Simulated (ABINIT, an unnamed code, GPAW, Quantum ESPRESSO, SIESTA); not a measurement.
# a sheet of PtSe2 (3 atoms in the cell) computed with different codes at matched settings

Self-consistent single point.

```xyz
3
Lattice="3.6193 0.0000 0.0000 -1.8096 3.1344 0.0000 0.0000 0.0000 16.9820" Properties=species:S:1:pos:R:3 pbc="T T T"
Pt     0.0000     0.0000     8.4910
Se     0.0000     2.0896     9.9820
Se     1.8096     1.0448     7.0000
```

Shared settings, as the unnamed code writes them: kpoints.mp_grid.grid = 1 1 1; scf.occupations.method = gaussian; scf.occupations.width = 0.01 Ry. Potentials and cutoffs stand in the table.

```
code                                                                                                                                model  largest force (eV/Å)       cutoff
----------------  -----------------------------------------------------------------------------------------------------------------------  --------------------  -----------
unnamed                                                                                                                    PBE, PAW files                 0.119      default
GPAW                                                                                         PBE, GPAW PAW datasets PBE (gpaw-data 1.0.1)                 0.163       550 eV
SIESTA            GGA PBE, numerical atomic orbitals DZP, PseudoDojo PBE standard norm-conserving potentials (rewritten from UPF to PSML)                 1.084  grid 300 Ry
ABINIT                                                                                                        PBE, PAW (JTH v2.0 PBE PAW)                 0.241        21 Ha
Quantum ESPRESSO                                                                        PBE, SSSP 1.1.2 efficiency (PBE) pseudopotentials                 0.105        40 Ry
```

On the unnamed code's run: spin-orbit coupling is off.

The spread over the programs that give each value: largest force within 0.979 eV/Å.

SIESTA uses small atom-centred bases, whose incompleteness enters pressures, forces and empty levels differently from a plane-wave cutoff. In the force vectors, SIESTA (by 0.943) and ABINIT (by 0.100) lie more than 0.08 eV/Å from the median of the plane-wave programs.

On the base mesh (9 9 1) the largest force is 1.162 eV/Å with the unnamed code, 1.173 eV/Å with Quantum ESPRESSO and 0.615 eV/Å with SIESTA.

A single k-point is far too coarse for this small cell, so the forces in the table are not those of the sheet: the table only compares the programs at equal settings.

The starting cell was generated: these elements placed on a structure prototype, without a prior relaxation; it need not be a known phase or ordering of this composition. Its lattice was rescaled in the plane by a random factor within 2.5 % of one.

Left out of this page: CP2K (on another mesh); Elk (not drawn, or without a comparable value); FLEUR (failed or unconverged).

Keys are those of the unnamed code.
